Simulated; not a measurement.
Zinc blende AlN (a metastable phase; the stable one is wurtzite) held on (001) zinc blende GaN takes an in-plane strain of +3.30 % and relaxes by -3.79 % along the normal; a/√2 of the free crystal is 3.113 Å.

All values below come from PBE (plane waves to 420 eV, PAW). No spin–orbit coupling. Its k-point mesh 10×10×7, Fermi–Dirac width 0.01 eV.

**Question.** Find the Poisson ratio that this response implies and the critical thickness by Matthews and Blakeslee for 60° dislocations in a single layer, h = b (1 − ν/4) [ln(h/b) + 1] / [4π f (1 + ν)].

**Answer.** ε⊥/ε∥ = −2ν/(1 − ν) gives ν = 0.36 (an average over this finite strain, with about 0.1 % of mesh error in the strains). With b = a/√2 = 3.11 Å and f = 0.0330, iteration ends at h ≈ 12 Å. The formula is an equilibrium bound; grown layers often stay strained beyond it.
